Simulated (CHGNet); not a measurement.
## Antifluorite Li2Te

Level of theory: the machine-learned potential CHGNet 0.3.0 (trained on PBE and PBE+U data).

Cell (relaxed at this level):

```
Li2Te
1.0
    0.00000     3.25187     3.25187
    3.25187     0.00000     3.25187
    3.25187     3.25187     0.00000
Li Te
2 1
Direct
  0.25000   0.25000   0.25000
  0.75000   0.75000   0.75000
  0.00000   0.00000   0.00000
```

```json
{
 "lattice_parameter_a": "6.504 Å",
 "equilibrium_volume_per_atom": "22.92 Å³/atom"
}
```

Measured, for comparison: lattice constant a 6.517 Å, equilibrium volume per atom 23.06 Å³/atom (temperature not stated, not corrected to a static lattice; as tabulated in Syrotyuk et al. (2015), arXiv:1510.06546). Computed (rounded) less measured: lattice constant a -0.2 %, equilibrium volume per atom -0.6 %. A static lattice is as a rule a little smaller and stiffer than an uncorrected measurement, which narrows the difference in the equilibrium volume per atom and would widen misses of the other sign.

A machine-learned potential is trained on density-functional data: it inherits that level's misses and adds fitting errors of its own.
